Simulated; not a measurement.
A working input for the (001) slab of CoSi2 (cut from a parent of space group no. 225; 12 atoms in the cell) (DFT, PBE, plane waves, PAW files):

Input:
```yaml
# CoSi2
crystal:
  lattice:
    - [3.671467, 0.000000, 0.000000]
    - [-3.671467, 3.671467, 0.000000]
    - [0.000000, 0.000000, 25.297500]
  atoms:
    - { symbol: Co, position_ang: [0.000000, 0.000000, 11.984691] }
    - { symbol: Co, position_ang: [1.835733, 1.835733, 9.328200] }
    - { symbol: Co, position_ang: [0.000000, 0.000000, 17.297494] }
    - { symbol: Co, position_ang: [1.835733, 1.835733, 14.641105] }
    - { symbol: Si, position_ang: [0.000000, 1.835733, 10.656395] }
    - { symbol: Si, position_ang: [1.835733, 0.000000, 10.656395] }
    - { symbol: Si, position_ang: [1.835733, 0.000000, 8.000006] }
    - { symbol: Si, position_ang: [0.000000, 1.835733, 8.000006] }
    - { symbol: Si, position_ang: [0.000000, 1.835733, 15.969300] }
    - { symbol: Si, position_ang: [1.835733, 0.000000, 15.969300] }
    - { symbol: Si, position_ang: [1.835733, 0.000000, 13.312911] }
    - { symbol: Si, position_ang: [0.000000, 1.835733, 13.312911] }
kpoints:
  mp_grid: { grid: [9, 9, 1] }
hamiltonian:
  xc: pbe
  pseudopotentials: { paw: { folder: ./paw }, kind: paw }
scf:
  occupations: { method: cold, width: 0.0147 Ry }
output:
  forces: true
  eigenvalues: true
  stress: true
```

The run converged in 15 iterations: free energy E − TS (on the zero of these files) -25592.3466 eV; Fermi level (on the code's own zero) 3.54 eV; pressure averaged over the cell with its vacuum 4.11 GPa; largest force (vector length) 0.818 eV/Å. Each of these slips is then made, one at a time:

(1) The atoms' positions are scaled along with the cell, so that their fractional coordinates stay the same; only the lattice lines are shown.
```diff
-    - [3.671467, 0.000000, 0.000000]
-    - [-3.671467, 3.671467, 0.000000]
-    - [0.000000, 0.000000, 25.297500]
+    - [1.942857, 0.000000, 0.000000]
+    - [-1.942857, 1.942857, 0.000000]
+    - [0.000000, 0.000000, 13.386860]
```

(2)
too little vacuum: the cell's length along z is cut from 25.297 to 11.797 Å, with the slab itself unchanged

**Question.** How does each altered input end?

**Answer.** 
(1) Cell lengths in the wrong unit (bohr against Å). The run converged in 19 iterations without an error; against the sound input the free energy rises by 93.1 eV/atom and the largest force goes from 0.818 to 216.7 eV/Å.

(2) Too little vacuum between periodic images. The run converged in 13 iterations without an error; against the sound input the free energy drops by 142 meV/atom and the largest force goes from 0.818 to 2.218 eV/Å.

The starting cell comes from a database of computed structures (which also holds hypothetical and non-ambient phases and stackings), without a prior relaxation at this level. The slab is cut from that crystal, and its faces are unrelaxed. Its lattice was rescaled in the plane by a random factor within 2.5 % of one. Spin polarisation is off. The two faces of this cut differ, and no dipole correction was used.

Left out of this page: 2 runs of the series stopped by limits of time or memory; 2 runs of the series outside the window shown, repeating another row's setting, or not comparable.
